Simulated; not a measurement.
**KTaO3 under a change: biaxial strain −2.00 %, plane normal [111], relaxed out of plane**

The reference is KTaO3 in the cubic perovskite structure (space group Pm-3m, No. 221; a = 4.0244 Å). Axes: x, y, z lie along the cube axes.

Modification: biaxial strain −2.00 %, plane normal [111], relaxed out of plane (Cartesian); in-plane vectors clamped, the third vector and the atoms free.

The values are results of PBE (PAW, without spin-orbit coupling), not measurements. Settings: 8×8×8 k-points, 0.05 eV Fermi–Dirac smearing.

| quantity | base | changed | shift |
|---|---|---|---|
| shortest interatomic distance | 2.012 Å | 1.996 Å | -0.016 Å |
| energy relative to the base (free energy F) | 0 meV/atom | +12 meV/atom | +12 meV/atom |
| band gap | 2.16 eV | 2.16 eV | -0.006 eV |
| gap character | – | indirect, T → Γ | – |
| smallest direct gap | 2.78 eV | 2.72 eV | -0.06 eV |
| out-of-plane strain | – | +1.61 % | – |
| ratio −ε⊥/ε∥ | – | 0.80 | – |
| mean in-plane stress (compression positive) | – | +7.3 GPa | – |

Final structure (turned so that z lies along the plane normal):

```
KTaO3
1.0
    5.57748     0.00000     0.00000
    2.78874     4.83024     0.00000
    2.78874    -1.61008     2.36078
K Ta O
1 1 3
Direct
  0.00000   0.00000   0.00000
  0.00000   0.50000   0.50000
  0.50000   0.00000   0.00000
  0.00000   0.50000   0.00000
  0.50000   0.50000   0.00000
```

Cost of the whole job for the changed cell (relaxation, final SCF and bands): roughly 50 core-seconds.

With Ta present, leaving out spin-orbit coupling can change the band edges. Stability against distortions was not tested. k-point labels follow each cell's own Brillouin zone.
